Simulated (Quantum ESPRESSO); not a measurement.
Checking a run of Quantum ESPRESSO on Zr2CuS4 (Fd-3m, 14 atoms in the cell). The aim is a self-consistent single point with DFT, PBEsol, plane waves, GBRV 1.5 ultrasoft (PBESOL) pseudopotentials.

Cell that was meant: a = 7.3547 Å, b = 7.3547 Å, c = 7.3547 Å, α = 60.00°, β = 60.00°, γ = 60.00°.

Part of the input:

```fortran
Zr    0.125000000    0.125000000    0.125000000
Cu    0.500000000    0.500000000    0.500000000
Cu    0.750000000    0.750000000    0.750000000
S     0.374000000    0.374000000    0.374000000
S     0.371000000    0.876000000    0.876000000
S     0.374000000    0.374000000    0.879000000
S     0.876000000    0.371000000    0.876000000
S     0.879000000    0.374000000    0.374000000
S     0.876000000    0.876000000    0.876000000
S     0.374000000    0.879000000    0.374000000
S     0.876000000    0.876000000    0.371000000
K_POINTS automatic
4 4 4  1 1 1
```

The program printed (abridged):

```
     Message from routine setup:
     using ibrav=0 with symmetry is DISCOURAGED, use correct ibrav instead
     G-vector sticks info
   [... lines left out ...]
        k(    2) = (   0.2651650   0.2651650  -0.0883883), wk =   0.0468750
        k(    3) = (  -0.2651650  -0.2651650   0.4419417), wk =   0.0468750
   [... 27 lines left out ...]

     Dense  grid:   256267 G-vectors     FFT dimensions: (  96,  96,  96)

     Smooth grid:    90777 G-vectors     FFT dimensions: (  64,  64,  64)

     Initial potential from superposition of free atoms

     starting charge     131.9918, renormalised to     134.0000

     negative rho (up, down):  2.485E-01 0.000E+00
     Self-consistent Calculation

     iteration #  1     ecut=    50.00 Ry     beta= 0.30

     negative rho (up, down):  2.494E-01 0.000E+00

     total energy              =   -1395.50136650 Ry
     estimated scf accuracy    <       5.49770098 Ry

     iteration #  2     ecut=    50.00 Ry     beta= 0.30

     negative rho (up, down):  2.485E-01 0.000E+00

     total energy              =   -1391.92136539 Ry
     estimated scf accuracy    <      44.94170619 Ry

     iteration #  3     ecut=    50.00 Ry     beta= 0.30

     negative rho (up, down):  2.496E-01 0.000E+00

     total energy              =   -1397.24332168 Ry
     estimated scf accuracy    <       1.47042847 Ry

   [... 15 blocks of this kind left out ...]

     iteration # 19     ecut=    50.00 Ry     beta= 0.30

     negative rho (up, down):  2.529E-01 0.000E+00

     total energy              =   -1397.05884744 Ry
     estimated scf accuracy    <          4.3E-10 Ry

     iteration # 20     ecut=    50.00 Ry     beta= 0.30

     negative rho (up, down):  2.529E-01 0.000E+00
     End of self-consistent calculation

     the Fermi energy is     9.7057 ev

!    total energy              =   -1397.05884744 Ry
     estimated scf accuracy    <          6.0E-11 Ry
     smearing contrib. (-TS)   =      -0.00193995 Ry
     internal energy E=F+TS    =   -1397.05690750 Ry

     convergence has been achieved in  20 iterations

     negative rho (up, down):  2.529E-01 0.000E+00

     Forces acting on atoms (cartesian axes, Ry/au):

     atom    1 type  1   force =     0.00000000    0.00000000    0.00000000
     atom    2 type  1   force =    -0.00000000    0.00000000   -0.00000000
     atom    3 type  1   force =    -0.00000000    0.00000000    0.00000000
     atom    4 type  1   force =    -0.00000000    0.00000000   -0.00000000
   [... lines left out ...]
     Total force =     0.008206     Total SCF correction =     0.000012
   [... lines left out ...]

     negative rho (up, down):  2.529E-01 0.000E+00
          total   stress  (Ry/bohr**3)                   (kbar)     P=      -32.99
  -0.00022429   0.00000038   0.00000038          -32.99        0.06        0.06
   0.00000038  -0.00022429   0.00000038            0.06      -32.99        0.06
   0.00000038   0.00000038  -0.00022429            0.06        0.06      -32.99

   JOB DONE.
```

### Question
Is anything amiss in this input, and did it matter?

### Answer
The run is not sound. The fault is a symmetry setting or precision that does not fit the structure (positions typed to 3 decimals). The symmetry that a program finds or is told must be the symmetry of the typed structure; rounding, a loose tolerance or a wrong group changes the k-points, forces and stress that it works with. To fix it, let the typed structure, the tolerance and any stated group agree. The run converged in 20 iterations without an error; against the sound input the free energy stays essentially unchanged (within 1 meV/atom), the pressure hardly changes (-3.21 to -3.30 GPa) and the largest force goes from 0.011 to 0.107 eV/Å. The full log also holds: “c_bands:  2 eigenvalues not converged”.

An input that runs soundly differs in these lines (not the only fix; some lines may just follow from the change or write a value another way):
```diff
-S     0.374000000    0.374000000    0.374000000
-S     0.371000000    0.876000000    0.876000000
-S     0.374000000    0.374000000    0.879000000
-S     0.876000000    0.371000000    0.876000000
-S     0.879000000    0.374000000    0.374000000
-S     0.876000000    0.876000000    0.876000000
-S     0.374000000    0.879000000    0.374000000
-S     0.876000000    0.876000000    0.371000000
+S     0.373570000    0.373570000    0.373570000
+S     0.370710000    0.876430000    0.876430000
+S     0.373570000    0.373570000    0.879290000
+S     0.876430000    0.370710000    0.876430000
+S     0.879290000    0.373570000    0.373570000
+S     0.876430000    0.876430000    0.876430000
+S     0.373570000    0.879290000    0.373570000
+S     0.876430000    0.876430000    0.370710000
```

With that input, the run converged in 22 iterations: free energy E − TS -19007.9556 eV; Fermi level (on the code's own zero) 9.71 eV; pressure -3.21 GPa; largest force (vector length) 0.011 eV/Å (DFT, PBEsol, plane waves, GBRV 1.5 ultrasoft (PBESOL) pseudopotentials).

On the sound input: the starting cell comes from a database of computed structures (which also holds hypothetical and non-ambient phases and stackings), without a prior relaxation at this level. Spin polarisation is off. With a pressure of about -3 GPa the cell is away from its equilibrium volume at this level.
